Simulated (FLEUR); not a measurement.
Input and output of a self-consistent single point for LuB₂Ru₃ (P6/mmm, 6 atoms in the cell) (FLEUR).

Method: LDA (Vosko-Wilk-Nusair), all-electron FLAPW (FLEUR), scalar-relativistic valence with spin-orbit coupling in second variation in FLEUR.

```
CELL_PARAMETERS angstrom
      5.43879     0.00000     0.00000
     -2.71940     4.71013     0.00000
      0.00000     0.00000     3.01059
ATOMIC_POSITIONS crystal
  Lu 0.00000 0.00000 0.00000
  B  0.66667 0.33333 0.00000
  B  0.33333 0.66667 0.00000
  Ru 0.50000 0.00000 0.50000
  Ru 0.50000 0.50000 0.50000
  Ru 0.00000 0.50000 0.50000
```

Reference input (self-consistent single point, DFT, LDA (Vosko-Wilk-Nusair), all-electron FLAPW (FLEUR), scalar-relativistic valence): Kmax = 4.3 1/bohr; GmaxXC = 17.2 1/bohr; xcFunctional = vwn; jspins = 1; l_soc = F; mode = gauss; fermiSmearingEnergy = 0.00999582 Htr; mesh (inpgen div1-3) = 6 6 9; inpgen gamma flag = true; Gmax = 17.2 1/bohr; numbands = 0; maxIterBroyd = 15. This run's input differs from it in these lines:

```diff
@@ -20,2 +20,3 @@
 &kpt div1=6 div2=6 div3=9 gamma=t /
+&soc 0.0 0.0 /
 &end /
@@ -33,5 +34,5 @@
       <magnetism jspins="1"/>
-      <soc l_soc="F" theta="0.0" phi="0.0" spav="F"/>
+      <soc l_soc="T" theta="0.0" phi="0.0" spav="F"/>
       <expertModes spex="0" secvar="F"/>
-      <geometryOptimization l_f="T" forcealpha="1.0" forcemix="BFGS" epsdisp="0.00001" epsforce="0.00001"/>
+      <geometryOptimization l_f="F" forcealpha="1.0" forcemix="BFGS" epsdisp="0.00001" epsforce="0.00001"/>
       <ldaU l_linMix="F" mixParam="0.05" spinf="1.0"/>
```

Output, abridged:

```
 Iteration:     1   Distance:      23.56925113 me/bohr^3
 Iteration:     2   Distance:      19.39255265 me/bohr^3
 Iteration:     3   Distance:       7.50283494 me/bohr^3
 Iteration:     4   Distance:       5.46866367 me/bohr^3
 Iteration:     5   Distance:       3.95756351 me/bohr^3
   [... 11 lines left out ...]
 Iteration:    17   Distance:       0.00028034 me/bohr^3
 Iteration:    18   Distance:       0.00008463 me/bohr^3
 Iteration:    19   Distance:       0.00004056 me/bohr^3
 Iteration:    20   Distance:       0.00000892 me/bohr^3
 Run finished successfully
 Stop message:
   all done

[file out, last iteration]
             iter=     20
[...]
          total density-effective poten   -4.7414395642E+04
          total charge density-energy d   -6.8934940587E+02
 Updated energy parameters for spin:           1
[...]
 fermi energy and band-weighting factors:
   [... 25 lines left out ...]

[...]
FERMIE:
          first approx. to ef    (T=0)  :   0.478738 htr   (energy of the highest occ. eigenvalue)
          number of occ. states  (T=0)  :       2921
          first approx. to seigv (T=0)  : -18.883309 htr
          sum of weights of occ. states :  73.000000
          sum of semicore charge        :   0.000000 e
          fermi energy=   0.47821 har   work function= -13.01275 ev
          number of valence electrons= 146.00000
   [... lines left out ...]
   [... 11 lines left out ...]
     k-point=    7
   [... 11 lines left out ...]
     k-point=    8
   [... 11 lines left out ...]
     k-point=    9
   [... 11 lines left out ...]
     k-point=   10
   [... 11 lines left out ...]
     k-point=   11
   [... 11 lines left out ...]
     k-point=   12
   [... 11 lines left out ...]
     k-point=   13
   [... 11 lines left out ...]
     k-point=   14
      0.037 0.037 0.037 0.037 0.037 0.
```

The run converged in 20 iterations. 

The starting cell comes from a database of computed structures (which also holds hypothetical and non-ambient phases and stackings), without a prior relaxation at this level. Values depend on the basis (sphere radii, cutoffs, local orbitals), which need not be converged.

Cost on one core of a shared machine: roughly 6 min.
